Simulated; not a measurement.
The starting structures come from a database of crystals and need not be the phases stable at ambient conditions.

 Where the default PAW files enter, the runs use the earlier of the program's two default sets.

# Evanescent states of NaCoO$_{2}$ (P6_3/mmc, not sure to be the ambient phase, 8 atoms a cell, 9.3 Å³ an atom) along the normal of (111)

The numbers are results of PBEsol (plane waves, PAW), not measurements.

The gap is the functional's own. No spin-orbit coupling. Mid-gap values are interpolated on the energy grid.

Energies count from the valence-band top; κ is the least over a 6×4 mesh across the current.

```tsv
E (eV)	κ (1/Å)	where
0.03	0.147	Γ
0.09	0.233	Γ
0.15	0.289	Γ
0.21	?	off Γ
0.27	?	off Γ
0.33	?	off Γ
0.39	?	off Γ
0.45	?	off Γ
0.51	0.233	off Γ
0.57	?	off Γ
0.63	0.193	off Γ
0.69	0.166	off Γ
0.75	0.126	off Γ
```

### Question
Fill in the missing entries.

### Answer

- 0.21, κ (1/Å): 0.292
- 0.27, κ (1/Å): 0.284
- 0.33, κ (1/Å): 0.274
- 0.39, κ (1/Å): 0.263
- 0.45, κ (1/Å): 0.249
- 0.57, κ (1/Å): 0.215
